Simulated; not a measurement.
We look at the formation energy of BAs (rock salt, Fm-3m) from the elements. Reaction: B (R-3m) + As (R-3m) → BAs (rock salt). A negative value means that the right-hand side lies lower. The value is per atom of the solid.

BAs (rock salt, Fm-3m), 2 atoms in the cell; this is a structure built by hand that this text hasn't matched to a measured one, k-point mesh 14×14×14 on the run's own vectors.
```xyz
2
Lattice="0.0000 2.2788 2.2788 2.2788 0.0000 2.2788 2.2788 2.2788 0.0000" Properties=species:S:1:pos:R:3 pbc="T T T"
As     0.0000     0.0000     0.0000
B      2.2788     2.2788     2.2788
```

B (R-3m), 12 atoms in the cell, k-point mesh 8×8×8 on the run's own vectors. Conventional cell: a = b = 4.8609 Å, c = 12.4623 Å, α = β = 90.00°, γ = 120.00°.

As (R-3m), 2 atoms in the cell, k-point mesh 12×12×12 on the run's own vectors. Conventional cell: a = b = 3.784 Å, c = 10.104 Å, α = β = 90.00°, γ = 120.00°.

Computed with an electronic-structure code (plane waves, PAW), the program's default PAW set, cutoff 420 eV, 500 eV for r2SCAN. The structures are at rest with PBE+D3(BJ); other levels are single points on them. Neutral cells; Fermi-Dirac smearing of at most 0.05 eV in the solids, energies taken to zero width. The lattices are those relaxed with PBE+D3(BJ), so at other levels the solids can be strained, which adds to the spread. A dispersion term (D3(BJ), or D4 for r2SCAN) was computed beside these levels and is taken off wherever the name lacks it. No zero-point or thermal terms. No structure search was made; lower ones may exist.

Problem. Give the value at the level r2SCAN+D4.

Solution. 0.89 eV/atom, for B (R-3m) + As (R-3m) → BAs (rock salt).

Problem. List the value at the remaining levels and say how far they part.

Solution. 
```csv
Functional,value (eV/atom),less r2SCAN+D4
PBE,0.87,-0.02
PBE+D3(BJ),0.81,-0.08
```

The levels shown span 0.08 eV/atom, from PBE+D3(BJ) (0.81) to r2SCAN+D4 (0.89).

The program is a quantum-chemistry and plane-wave code.
